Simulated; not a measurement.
A bare Rh wire along [110], 19 atoms a period, stretched and compressed along its axis from its relaxed period of 2.657 Å, atoms relaxed at each length.

Computed with PBE (plane waves to 420 eV, PAW). Mesh 1×1×24. No spin polarisation, so a magnetic state wasn't tested. Periodic along z alone, with about 11 Å of vacuum beside it. An idealised model, cut from the bulk lattice. Only distortions within the start's symmetry and period were free. Buckling under compression is shut out by symmetry and the short period. Energies are free energies at a Fermi–Dirac width of 0.05 eV, from the unstrained cell.

| strain (%) | energy (meV a period) | axial force (nN) |
|---|---|---|
| -3.0 | +316 | -13.39 |
| -1.5 | +75 | -6.22 |
| 0.0 | 0 | +0.02 |
| +1.5 | (withheld) | (withheld) |
| +3.0 | +254 | +9.60 |
| +6.0 | (withheld) | (withheld) |

Q: Fill in the missing entries.

A: 
- +6.0, energy (meV a period): +895
- +6.0, axial force (nN): +15.62
- +1.5, energy (meV a period): +67
- +1.5, axial force (nN): +5.25
